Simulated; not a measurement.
This concerns the reaction energy. Reaction: Ag (fcc) + 1/4 O2 (gas) + 1/2 H2O (gas) → AgHO (P4/nmm). The sign is products less reactants.

AgHO (P4/nmm), 6 atoms in the cell; this is a structure built by hand that this text hasn't matched to a measured one; metallic (partly filled levels) with PBE, k-point mesh 10×10×8 on the run's own vectors.
```
CELL_PARAMETERS angstrom
      4.71553     0.00000     0.00000
      0.00000     4.71553     0.00000
      0.00000     0.00000     2.91802
ATOMIC_POSITIONS crystal
  O  0.00000 0.50000 0.16829
  O  0.50000 0.00000 0.83171
  H  0.00000 0.50000 0.50414
  H  0.50000 0.00000 0.49586
  Ag 0.00000 0.00000 0.00000
  Ag 0.50000 0.50000 0.00000
```

Ag (fcc, Fm-3m), 1 atom in the cell, k-point mesh 26×26×26 on the run's own vectors. Conventional cell: a = 4.073 Å, b = 4.073 Å, c = 4.073 Å, α = 90.00°, β = 90.00°, γ = 90.00°.

An isolated O2 molecule (triplet) in a box of 11 × 11 × 13 Å.

An isolated H2O molecule (singlet) in a box of 11 × 13 × 13 Å.

Computed with an electronic-structure code (plane waves, PAW), the program's default PAW set, cutoff 420 eV, 500 eV for r2SCAN. The structures are at rest with PBE+D3(BJ); other levels are single points on them. HSE06 runs on coarser k-point meshes, mended by the PBE difference between the two meshes. Some cells are metallic or hold partly filled levels, where a hybrid on a coarse mesh is less sure. Neutral cells; Fermi-Dirac smearing of at most 0.10 eV in the solids, energies taken to zero width. The lattices are those relaxed with PBE+D3(BJ), so at other levels the solids can be strained, which adds to the spread. A dispersion term (D3(BJ), or D4 for r2SCAN) was computed beside these levels and is taken off wherever the name lacks it. Static lattices, no vibrational contributions. No structure search was made; lower ones may exist. The state moves with the level: AgHO (P4/nmm) is free of partly filled levels with HSE06 but metallic or partly filled with PBE.

Q: What is the computed value (r2SCAN)?

A: -0.32 eV, for Ag (fcc) + 1/4 O2 (gas) + 1/2 H2O (gas) → AgHO (P4/nmm).

Q: List the value at the remaining levels and say how far they part.

A: 
```tsv
Level	value (eV)	less r2SCAN
PBE+D3(BJ)	-0.07	0.25
r2SCAN+D4	-0.37	-0.05
HSE06	-0.09	0.23
```

The levels shown span 0.30 eV, from r2SCAN+D4 (-0.37) to PBE+D3(BJ) (-0.07).

The program is a quantum-chemistry and plane-wave code.
